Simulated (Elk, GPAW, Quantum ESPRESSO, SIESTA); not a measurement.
## Code comparison for HfO2 (Fm-3m, 3 atoms in the cell)

Self-consistent single point.

```
CELL_PARAMETERS angstrom
      0.00000     2.54178     2.54178
      2.54178     0.00000     2.54178
      2.54178     2.54178     0.00000
ATOMIC_POSITIONS crystal
  Hf 0.00000 0.00000 0.00000
  O  0.25000 0.25000 0.25000
  O  0.75000 0.75000 0.75000
```

Shared settings, as Quantum ESPRESSO writes them: occupations = smearing; smearing = fermi-dirac; degauss = 0.00147 Ry; K_POINTS = automatic 9 9 9 0 0 0. Potentials and cutoffs stand in the table.

```csv
code,model,gap on the mesh (eV),cutoff
Elk,"PBE+U, all-electron FP-LAPW, Elk's shipped species files, default APW+lo basis",4.401,default
GPAW,"PBE+U, GPAW PAW datasets PBE (gpaw-data 1.0.1)",4.858,950 eV
SIESTA,"GGA PBE+U, numerical atomic orbitals DZP, PseudoDojo PBE standard norm-conserving potentials (rewritten from UPF to PSML)",4.841,grid 400 Ry
Quantum ESPRESSO,"PBE+U, PSlibrary PAW (PBE) pseudopotentials",4.912,55 Ry
```

Hubbard term: ortho-atomic; U Hf-5d 5 eV.

Gaps are read on the mesh.

On Elk's run: spin-orbit coupling is off. Spin polarisation is off. The U value is a test value, and with U on an open shell several self-consistent states can exist.

The spread over the programs that give each value: gap on the mesh within 0.511 eV.

SIESTA uses small atom-centred bases, whose incompleteness enters pressures, forces and empty levels differently from a plane-wave cutoff. Elk treats all electrons, but the usual bases taken here (sphere radii, linearisation, local orbitals, empty states) were not tested for convergence, so the values are no reference for the others. The same U acts on different projectors in each program, which moves gaps, moments and pressures. In the gap, Elk (by 0.484) lies more than 0.12 eV from the median of the plane-wave programs.

The starting cell has typed, rounded lattice constants, without a prior relaxation at this level. Its lattice was rescaled by a random factor within 2.5 % of one.

Left out of this page: unnamed code (on a method kept out of this collection).
